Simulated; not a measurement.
Stishovite (SiO2): band gap by level of theory

No measured value is used here.

```
level (code)                 value (eV)  cell (Å³/atom)
-----------------------  --------------  --------------
LDA              5.60 (direct)            7.76
PBE                          …            7.76
PBEsol-D3(BJ)                …            7.75
r²SCAN+rVV10     6.56 (direct)            7.75
Hartree–Fock    17.99 (direct)            7.76
G0W0@HSE06+SOC            9.63            7.76
```

### Question
Fill in the missing entries.

### Answer

- PBE, value (eV): 5.62 (direct)
- PBEsol-D3(BJ), value (eV): 5.55 (direct)

Computed values are for a static lattice.  G0W0@HSE06+SOC: GW on a hybrid start was not checked against another program. G0W0@HSE06+SOC: spin–orbit coupling enters as the shift of the gap found with a semilocal functional. Values are at the measured cell (atoms relaxed with PBEsol); PBEsol-D3(BJ) at the level's own equilibrium cell; r²SCAN+rVV10 at the level's own equilibrium cell. Cutoffs and k meshes differ between the levels. The program's density-functional and Hartree–Fock values are scalar-relativistic unless marked +SOC, with PAW data made under PBE.
